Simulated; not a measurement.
Consider InSb in the zinc blende structure (space group F-43m, No. 216).

```xyz
2
Lattice="0.0000 3.2780 3.2780 3.2780 0.0000 3.2780 3.2780 3.2780 0.0000" Properties=species:S:1:pos:R:3 pbc="T T T"
Sb     4.9169     4.9169     4.9169
In     0.0000     0.0000     0.0000
```

Cartesian axes are those of the cell as printed.

Level of theory: r2SCAN (PAW, spin-orbit coupling left out).

For the base:

| Property | Value |
|---|---|
| Valley order | Γ 0.02 eV; L along ⟨111⟩ 0.77 eV; a point along ⟨100⟩, about 0.8 Å⁻¹ from Γ 1.48 eV |

Modification: the symmetric strain tensor [0.0068 -0.0004 0.0071; -0.0004 0.0037 0.0052; 0.0071 0.0052 0.0021]; the atoms relax in the strained cell.

Q: Predict the new valley order and energy relative to the base.

A: The valley order (the lowest conduction-band minima on the path, energy above the VBM, named in the base's zone) becomes Γ 0.04 eV; L along [11-1] 0.62 eV; L along [1-1-1] 0.71 eV; L along [1-11] 0.74 eV (base: Γ 0.02 eV; L along ⟨111⟩ 0.77 eV; a point along ⟨100⟩, about 0.8 Å⁻¹ from Γ 1.48 eV); the energy grows by 1.7 meV/atom.

With Sb present, leaving out spin-orbit coupling can change the band edges. Whether these cells are dynamically stable was not tested. All final runs are without spin polarisation.
